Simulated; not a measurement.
```xyz
16
Lattice="5.8998 0.0006 0.0017 0.0006 5.8809 0.0125 0.0033 0.0237 11.1671" Properties=species:S:1:pos:R:3 pbc="T T T"
Cd    -0.0156     0.0123    -0.0170
Cd     3.0248     3.0020     5.6641
Cd    -0.0203     2.9303     2.6493
Cd     3.0067    -0.0175     8.4695
Ge    -0.0100    -0.0243     5.6155
Ge     2.9300     2.9444    -0.0083
Ge     2.9248     0.0013     2.7105
Ge    -0.0089     2.9899     8.4472
As     1.3319     1.4803     7.0363
P      4.2078     4.4234     1.3458
P      4.4212     1.7107     9.8030
As     1.4627     4.5218     4.1661
P      1.6588     1.4648     1.3374
P      4.6272     4.4407     7.0586
As     4.4182     1.3164     4.1652
P      1.4657     4.2583     9.8124
```

Level of theory: PBE (plane waves to 420 eV, PAW). No spin–orbit coupling; PBE gaps are too small against experiment. Its k-point mesh 4×4×2, Fermi–Dirac width 0.01 eV.

Give the composition and order of this alloy cell, and its volume, bond lengths and gap.

A 16-atom cell of CdGe(As,P)2 started in the chalcopyrite structure, site fractions As 0.375, P 0.625, short-range order +0.11 among the nearest mixed sites of the first mixed sublattice (0 is random, a negative value favours unlike neighbours), space group P1 at the end.
The volume per atom is 24.22 Å³ and the Cd–P bonds (within 1.22 times the sum of covalent radii) is 2.593 Å on average, from 2.566 to 2.606 (10). The Ge–P bonds (within 1.22 times the sum of covalent radii) is 2.375 Å on average, from 2.370 to 2.381 (10) and the As–Cd bonds (within 1.22 times the sum of covalent radii) comes out as 2.654 Å on average, from 2.645 to 2.665 (6). The As–Ge bonds (within 1.22 times the sum of covalent radii) comes out as 2.465 Å on average, from 2.463 to 2.467 (6) and the PBE gap over the mesh and listed points off it is 0.20 eV.
